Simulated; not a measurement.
## BaTiO3 (Pm-3m) under uniaxial stress along [001]

Cell and atoms are relaxed with PBEsol to each stress (compression positive); bands and masses by PBEsol with spin-orbit coupling, rigid bands (plane waves, PAW). Strains are changes of length against the unloaded cell.

```yaml
crystal:
  lattice:
    - [3.96987, 0.00000, 0.00000]
    - [0.00000, 3.96987, 0.00000]
    - [0.00000, 0.00000, 3.96987]
  atoms:
    - { symbol: Ba, position: [0.50000, 0.50000, 0.50000] }
    - { symbol: Ti, position: [0.00000, 0.00000, 0.00000] }
    - { symbol: O, position: [0.50000, 0.00000, 0.00000] }
    - { symbol: O, position: [0.00000, 0.50000, 0.00000] }
    - { symbol: O, position: [0.00000, 0.00000, 0.50000] }
```

```tsv
stress (GPa)	strain [001] (%)	strain [100] (%)	gap (eV)	mₑ* [001]	mₑ* [100]	mₕ* [001]	mₕ* [100]
-2.00	0.79	-0.20	1.775	0.59	0.75	2.9	1.56
-1.00	0.39	-0.10	1.789	0.63	0.72	2.2	1.72
0	0	0	1.802	0.69	0.69	1.87	1.87
1.00	-0.38	0.10	1.797	0.76	0.66	1.64	1.99
2.00	-0.74	0.19	1.794	0.85	0.62	1.48	2.1
```

[001] is the direction of the load; [010] strains as [100]. Masses are conductivity masses at 300 K in electron masses.

Question: From the two loads next to zero, find the Young modulus and the ratio of transverse to axial strain.

Answer: Between -1.00 and 1.00 GPa the strain along [001] changes by -0.77 % and that along [100] by 0.20 %. The modulus is 2.00/0.0077 = 260 GPa and the ratio of the strains 0.26 (PBEsol, atoms relaxed). Along [001] C₁₁ = E(1 − ν)/((1 + ν)(1 − 2ν)) and C₁₂ = C₁₁ν/(1 − ν), which gives C₁₁ ≈ 320 GPa and C₁₂ ≈ 111 GPa.

Question: How fast does the gap move on either side of zero load?

Answer: Under tension, (1.775 − 1.802) eV over -2.00 GPa = 14 meV/GPa, or about -3.4 eV per unit strain; under compression, (1.794 − 1.802) eV over 2.00 GPa = -4 meV/GPa, or about 1.1 eV per unit strain. The two slopes part by 18 meV/GPa; gaps are resolved to about 0.01 eV, which allows 10 meV/GPa, so they differ.

Question: Take the carrier density and the relaxation time as fixed, so that ρ ∝ m*. What gauge factor (Δρ/ρ)/ε follows for holes and current along [001] at 1.00 GPa?

Answer: (1.64/1.87 − 1)/-0.0038 ≈ 32. This is a mean over a finite load; the small-strain gauge factor differs, most where the load has already emptied the upper valleys or bands. The change of shape, which adds a term of order 1 to 2, and that of the scattering between valleys or bands are left out.

Masses are those of dilute carriers in rigid bands with one relaxation time, without polarons. Third decimals of gaps are kept for the arithmetic. Every relaxation keeps the starting phase (space group P4/mmm under this load), so a transition, a distortion that breaks the symmetry or fracture can't show.

BaTiO3 (Pm-3m) is not the form stable at room temperature and pressure; it is a metastable, high-pressure, high- or low-temperature or hypothetical form.
